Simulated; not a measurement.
Take MgTe in the wurtzite structure (space group P6_3mc, No. 186) as the base.

```yaml
crystal:
  lattice:
    - [4.60846, 0.00000, 0.00000]
    - [-2.30423, 3.99105, 0.00000]
    - [0.00000, 0.00000, 7.50071]
  atoms:
    - { symbol: Mg, position: [0.66667, 0.33333, 0.00081] }
    - { symbol: Mg, position: [0.33333, 0.66667, 0.50081] }
    - { symbol: Te, position: [0.66667, 0.33333, 0.62439] }
    - { symbol: Te, position: [0.33333, 0.66667, 0.12439] }
```

Cartesian axes are those of the cell as printed.

Computed with Kohn–Sham DFT with the PBE functional, run with PAW and 420 eV plane waves, no SOC.

For the base:

The shortest interatomic distance is 5.324 bohr.

It is then changed as follows: a pure shear with ε_xz = ε_zx = 0.0168, atoms relaxed at fixed cell.

**Question.** How does this affect the stress, shortest interatomic distance, energy relative to the base and largest internal atomic displacement?

**Answer.** The stress (xx, yy, zz, yz, xz, xy; compression positive) comes out as (-0.03, 0.00, 0.00, 0.00, -0.36, 0.00) GPa; the shortest interatomic distance drops by 0.0097 bohr to 5.315 bohr; the energy grows by 1.3 meV/atom; the largest internal atomic displacement amounts to 0.012 Å.

The cells carry an imposed strain or load. Whether these cells are dynamically stable was not tested.
